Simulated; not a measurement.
Worked calculations on one periodic cell of amorphous alumina (Al$_{32}$O$_{48}$): Al32O48, 80 atoms, volume 883.3 Å³, made by a melt-quench on the CHGNet potential and relaxed with DFT. O atoms were pushed apart under 1.9 Å during the dynamics, to hinder bonds among them. It is a model cell: composition and starting density were chosen by hand, and all elements were melted together. Calculation: PBE, scalar-relativistic without spin-orbit coupling (plane waves to 420 eV, PAW). Sampling: a 2×2×2 Γ-centred mesh; Fermi-Dirac width 0.02 eV; no spin polarisation. Its volume was relaxed, its shape was free, and it stands at a mean pressure of 0.1 GPa with stress components up to 0.1 GPa; the relaxation ran on the zone centre alone. Its density went from a set 3.04 to 3.07 g/cm³. The cell is small and was quenched far faster than a real film, so it is one sample of the glass.

Total energies at the same level (extrapolated to zero smearing): the glass cell -44545.063 eV at 0.1 GPa; corundum, relaxed, -5569.6090 eV for 10 atoms.

### Question
How much energy would crystallisation to that phase release at 0 K?

### Answer
Per atom: -44545.063/80 − (-5569.6090/10) = -556.8133 − (-556.9609) = +0.1476 eV. A formula unit has 5 atoms, so this is 5 × 0.1476 = 0.738 eV, or 71 kJ/mol (1 eV = 96.485 kJ/mol). Read it as an upper bound for a slowly cooled glass; no measured value is set beside it.

### Question
Count formal charges (Al +3, O -2). What does the count lead one to expect at the Fermi level, and what does the calculation give?

### Answer
32 × (+3) + 48 × (-2) = 0. The charges balance, so the anion-derived valence states can be full and a gap can open. On this mesh the highest filled and lowest empty level lie 3.74 eV apart, the PBE gap of this cell.
